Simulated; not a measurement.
For HfO₂ (model structure, started from the CdI2 type, P-3m1, No. 164, 3 atoms in the cell), PBE (plane waves, PAW) gives:

```
Quantity                   Value
------------------  ------------
lattice constant a       3.252 Å
c axis length            5.663 Å
cohesive energy     7.45 eV/atom
```

**Question.** What does r²SCAN (plane waves, PAW) give for the same quantities?

**Answer.** 
- lattice constant a: 3.233 Å (drops by 0.6 %)
- lattice parameter c: 4.828 Å (falls by 15 %)
- cohesive energy: 7.52 eV/atom (increases by 0.07 eV/atom)

Changes are worked out from the printed values.

Unless a cell is named, each level is at its own relaxed cell (PBE 17.29, r²SCAN 14.57 Å³/atom).

Levels without +SOC leave out spin–orbit coupling, which shifts energies and cells of such heavy elements.

The program's density-functional and Hartree–Fock values are scalar-relativistic unless marked +SOC, with PAW data made under PBE.

A model structure was made by putting elements into a prototype or built by hand; it is no filed structure, need not be a known phase, and can be a saddle point held by its symmetry.

The program is a first-principles code.
